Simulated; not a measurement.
Base system: Ge in the diamond structure (space group Fd-3m, No. 227; a = 5.762 Å). Axes: x, y, z lie along the cube axes.

All numbers come from plane-wave PAW DFT at the PBE level (unnamed code 420 eV), no spin-orbit coupling, earlier PAW set.

Before the change:

| Item | Result |
|---|---|
| Volume per atom | 23.92 Å³ |
| Pressure | 0.0 GPa |
| Band gap | zero |

One thing is altered: biaxial strain +0.76 %, plane normal [110], relaxed out of plane (Cartesian); in-plane vectors clamped, the third vector and the atoms free.

### Question
What happens to the volume per atom?

### Answer
The volume per atom goes up by 0.288 Å³ to 24.20 Å³.

### Question
What happens to the pressure?

### Answer
The pressure (mean of the normal stresses, compression positive) goes from zero to -0.7 GPa.

### Question
Estimate the effect on the energy relative to the base.

### Answer
The energy goes up by 1.2 meV/atom.

### Question
What does the calculation give for the band gap after the change?

### Answer
The band gap remains zero.

A biaxial case was relaxed in a doubled cell and then solved in the primitive one. Whether these cells are dynamically stable was not tested. A zero or small gap of Ge can be the functional's error rather than a property of the material.
